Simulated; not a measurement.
Unnamed-code run on TiCo (Pm-3m, 2 atoms in the cell): self-consistent single point.

Computed with LDA (PW92), PAW files made with PBE (plane waves; the unnamed code).

```
CELL_PARAMETERS angstrom
      2.95505     0.00000     0.00000
      0.00000     2.95505     0.00000
      0.00000     0.00000     2.95505
ATOMIC_POSITIONS crystal
  Ti 0.00000 0.00000 0.00000
  Co 0.50000 0.50000 0.50000
```
Moments meant for the start (each program seeds them in its own way; μB, in the order of the atoms Ti Co): 1.0 3.0.

Reference input (self-consistent single point, DFT, PBE, plane waves, PAW files): basis.ecutwfc = 420 eV; kpoints.mp_grid.grid = 8 8 8; hamiltonian.xc = pbe; hamiltonian.pseudopotentials = {kind: paw} (the program's default PAW files); magnetization.spin_polarized = true; scf.occupations.method = gaussian; scf.occupations.width = 0.1 eV. This run's input differs from it in these lines:

Unnamed-code input:
```diff
@@ -13,3 +13,3 @@
 hamiltonian:
-  xc: pbe
+  xc: lda
   pseudopotentials: { paw: { folder: ./paw }, kind: paw }
```

Output (repeated stretches shortened):

```
SCF iter   1: F=—  HF=-7514.781156 eV  |F-HF|=—  |Δ(HF+E_count)|=         —  Δρ=2.03e-1 (↑2.03e-1 ↓1.32e-1)  dr2=2.04e0  dr2_m=6.35e0  M=0.982 μB ∫|m|=1.246 μB  β_m=0.30  ethr=3.10e-3  ⟨swp⟩=4.3  Hψ=5465  notcnv=0
Mixer restart at iter 1: flushing history
all-band conjugate gradients solve this SCF's bands
preconditioner: auto → none
   [... lines left out ...]
SCF iter  15: F=—  HF=-7513.945912 eV  |F-HF|=—  |Δ(HF+E_count)|=   1.20e-8  Δρ=9.84e-7 (↑5.39e-7 ↓9.84e-7)  dr2=1.53e-10  dr2_m=1.24e-10  M=-0.000 μB ∫|m|=0.000 μB  β_m=0.92  ethr=4.62e-12  ⟨swp⟩=2.1  Hψ=2516  notcnv=0  defer=86
SCF iter  16: F=-7513.945912 eV  HF=-7513.945912 eV  |F-HF|=5.31e-10  |Δ(HF+E_count)|=  9.91e-11  Δρ=7.70e-7 (↑7.62e-7 ↓7.70e-7)  dr2=5.47e-10  dr2_m=2.71e-13  M=0.000 μB ∫|m|=0.000 μB  ethr=1.00e-12  ⟨swp⟩=5.9  Hψ=4982  notcnv=0
SCF 1 converged in 16 iterations: F = -7513.945912 eV  dr2 = 5.47e-10
WARN: the starting moments were not kept: the SCF closed with an absolute magnetisation of 6.1e-7 μB, where they sum to 4 μB in size (2 sites) …
Magnetization: 0.0000 μB (14.5000 up, 14.5000 down)
   [... lines left out ...]
Absolute magnetization: 0.0000 μB (∫|ρ↑−ρ↓|, with the PAW one-centre terms)
Free energy (F): -7513.945912 eV
Fermi energy:    16.804335 eV
   [... lines left out ...]
  atom   2  Co     0.00000000     0.00000000    -0.00000000
--- Stress (GPa, compression-positive) ---
      -10.393468      -0.000000       0.000000
        0.000000     -10.393468       0.000000
        0.000000       0.000000     -10.393468
  P = ⅓ Tr σ = -10.3935 GPa (-103.935 kbar)
  The stress holds the Pulay correction. Without it, at fixed plane waves, as pw.x and ABINIT print it: P = -10.4606 GPa
```

The run converged in 16 iterations. Against the reference run the pressure goes from 6.07 to -10.39 GPa and the size of the net moment goes from 0.46 to 0.00 μB/atom.

The starting cell comes from a database of computed structures (which also holds hypothetical and non-ambient phases and stackings), without a prior relaxation at this level. Its lattice was rescaled by a random factor within 2.5 % of one. The starting moments vanished: the run ended non-magnetic, which need not be the lowest state. The program warned that a starting moment was not kept. With a pressure of about -10 GPa the cell is away from its equilibrium volume at this level. The unnamed code's pressure includes its estimate of the finite-basis (Pulay) stress.
